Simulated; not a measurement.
(Sn,Zr)O2: SnZr3O8

A 24-atom cell of (Sn,Zr)O2 started in the rutile structure, site fractions Sn 0.250, Zr 0.750, short-range order -0.33 among the nearest mixed sites of the first mixed sublattice (0 is random, a negative value favours unlike neighbours), space group Pmm2 at the end, an ordered arrangement that its symmetry holds.

Computed with PBE (plane waves to 420 eV, PAW). No spin–orbit coupling. Its k-point mesh 4×4×4, Fermi–Dirac width 0.01 eV.

| Property | Value |
|---|---|
| volume per atom | 12.98 Å³ |
| O–Zr bonds (within 1.22 times the sum of covalent radii) | 2.116 Å on average, from 2.105 to 2.128 (36) |
| O–Sn bonds (within 1.22 times the sum of covalent radii) | 2.103 Å on average, from 2.096 to 2.110 (12) |
| PBE gap over the mesh and listed points off it | 2.69 eV |

```yaml
crystal:
  lattice:
    - [4.88516, 4.88516, 0.00000]
    - [-4.88742, 4.88742, 0.00000]
    - [0.00000, 0.00000, 6.52401]
  atoms:
    - { symbol: Zr, position: [0.00000, 0.00000, 0.99887] }
    - { symbol: Zr, position: [0.00000, 0.00000, 0.50029] }
    - { symbol: Sn, position: [0.50000, 0.50000, 0.00253] }
    - { symbol: Zr, position: [0.50000, 0.50000, 0.49970] }
    - { symbol: Zr, position: [0.50000, 0.00000, 0.24921] }
    - { symbol: Zr, position: [0.50000, 0.00000, 0.75151] }
    - { symbol: Sn, position: [0.00000, 0.50000, 0.24950] }
    - { symbol: Zr, position: [0.00000, 0.50000, 0.74861] }
    - { symbol: O, position: [0.30562, 0.00000, 0.99996] }
    - { symbol: O, position: [0.30630, 0.00000, 0.50073] }
    - { symbol: O, position: [0.80495, 0.50000, 0.00060] }
    - { symbol: O, position: [0.80576, 0.50000, 0.49737] }
    - { symbol: O, position: [0.50000, 0.30528, 0.24883] }
    - { symbol: O, position: [0.50000, 0.30675, 0.75357] }
    - { symbol: O, position: [0.00000, 0.80413, 0.24967] }
    - { symbol: O, position: [0.00000, 0.80595, 0.74917] }
    - { symbol: O, position: [0.50000, 0.69472, 0.24883] }
    - { symbol: O, position: [0.50000, 0.69325, 0.75357] }
    - { symbol: O, position: [0.00000, 0.19587, 0.24967] }
    - { symbol: O, position: [0.00000, 0.19405, 0.74917] }
    - { symbol: O, position: [0.69438, 0.00000, 0.99996] }
    - { symbol: O, position: [0.69370, 0.00000, 0.50073] }
    - { symbol: O, position: [0.19505, 0.50000, 0.00060] }
    - { symbol: O, position: [0.19424, 0.50000, 0.49737] }
```
